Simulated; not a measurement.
A run: PbI2 with a change (two layers a cell, second turned by 180° and shifted by [0, 0], start P6_3/mmc); r2SCAN+rVV10 (PAW, spin-orbit coupling left out).

Input:

Input:
```yaml
crystal:
  lattice:
    - [4.5398959464, 0, 0]
    - [-2.2699479732, 3.9316652201, 0]
    - [0, 0, 15.8494372595]
  atoms:
    - { symbol: I, position: [0.3333333333, 0.6666666667, 0.3804696985] }
    - { symbol: Pb, position: [0, 0, 0.5] }
    - { symbol: I, position: [0.6666666667, 0.3333333333, 0.6195303015] }
    - { symbol: I, position: [0.6666666667, 0.3333333333, 0.8804696985] }
    - { symbol: Pb, position: [0, 0, 0] }
    - { symbol: I, position: [0.3333333333, 0.6666666667, 0.1195303015] }
basis: { ecutwfc: 500, ecutrho_ratio: 4, xc_grid: 4, fft_grid_basis: typed }
kpoints: { mp_grid: { grid: [8, 8, 2] } }
hamiltonian:
  xc: r2scan
  dispersion: rvv10
  pseudopotentials: { kind: paw }
scf: { occupations: { method: fermi_dirac, width: 0.05 }, convergence: { dr2_threshold: 0.0000000006 } }
output: { forces: true, stress: true }
checkpoint: { write: state.ck, write_every: 1000 }
```

Output (explanatory and most iteration lines left out):

```
Pseudopotential: I, paw, valence charge 17
Pseudopotential: Pb, paw, valence charge 14
Crystal: 6 atoms, lattice volume = 282.902 Å³
Basis set: ecut = 500 eV, 7179 PW (Γ), exchange–correlation on 144×144×480 points (64 copies of the dense FFT grid, shifted against one another)
Bands: 54, of which v1, the nominal top of the filled ones, is band 48 counted from 1 (47 counted from 0)
Symmetry: 24 space group operations
Space group: P63/mmc (ITA 194), of the structure as read, at distance tolerance 6.6e-5 Å
k-points: 20 of 128
Functional: x = r2scan, c = r2scan + rvv10(b = 11.95, C = 0.0093); τ floored in thin density (d = 2e-4 eV/Å³)
SCF iter   1: F=—  HF=-53943.092244 eV  |F-HF|=—  |Δ(HF+E_count)|=         —  Δρ=3.35e-3  dr2=2.83e-2  dr2_τ=4.91e-3  ethr=1.77e-3  ⟨swp⟩=8.2  Hψ=4700  notcnv=0
SCF iter   2: F=—  HF=-53943.135464 eV  |F-HF|=—  |Δ(HF+E_count)|=   4.32e-2  Δρ=1.43e-3  dr2=7.42e-3  dr2_τ=2.06e-4  ethr=2.94e-5  ⟨swp⟩=2.0  Hψ=1932  notcnv=0  defer=28
SCF 1 converged in 9 iterations: F = -53943.136402 eV  dr2 = 3.47e-10
SCF converged after 9 iterations
Free energy (F): -53943.136402 eV
Internal energy: -53943.136402 eV  (E = F + TS)
E sigma→0 (E₀):  -53943.136402 eV
Fermi energy:    4.964901 eV
--- Forces (eV/Å), atoms counted from 1 ---
  atom   1  I     -0.00000000    -0.00000000    -0.00070453
  atom   2  Pb     0.00000000    -0.00000000     0.00000000
  atom   3  I     -0.00000000     0.00000000     0.00070453
  atom   4  I      0.00000000     0.00000000    -0.00070453
  atom   5  Pb     0.00000000     0.00000000     0.00000000
  atom   6  I     -0.00000000    -0.00000000     0.00070453
--- Stress (GPa, compression-positive) ---
       -0.000610      -0.000000       0.000000
       -0.000000      -0.000610       0.000000
        0.000000       0.000000       0.002510
  P = ⅓ Tr σ = 0.0004 GPa (0.004 kbar)
```

Spin-orbit coupling is missing from the scalar runs, and it is large for I and Pb. Relaxations can't break the symmetry they start with, and stability was not tested.
